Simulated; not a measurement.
Start from CuRhO2 (space group R-3m, No. 166; a = 3.071 Å, c = 16.915 Å (hexagonal axes)). Axes: x lies along a and z along c of the hexagonal cell.

Method: PBEsol/PAW, no SOC.

Base values:

The gap character is indirect, S₂–F (13 % along) → k = (0.083, 0.417, 0.417) in the run's primitive reciprocal basis.

It is then changed as follows: compressive biaxial strain of 0.93 % in the plane normal to [001], as in epitaxy on a mismatched substrate; the out-of-plane cell vector and the atoms relax.

Question: What does the calculation give for the gap character after the change?

Answer: The gap character becomes indirect, S₂–F (13 % along) → k = (0, 1/3, -0.417) in the run's primitive reciprocal basis (base: indirect, S₂–F (13 % along) → k = (0.083, 0.417, 0.417) in the run's primitive reciprocal basis).

Question: What does the calculation give for the out-of-plane strain after the change?

Answer: The out-of-plane strain is +0.76 %.

No phonon test of stability was made. No Hubbard U is applied. The final runs are not spin-polarised.
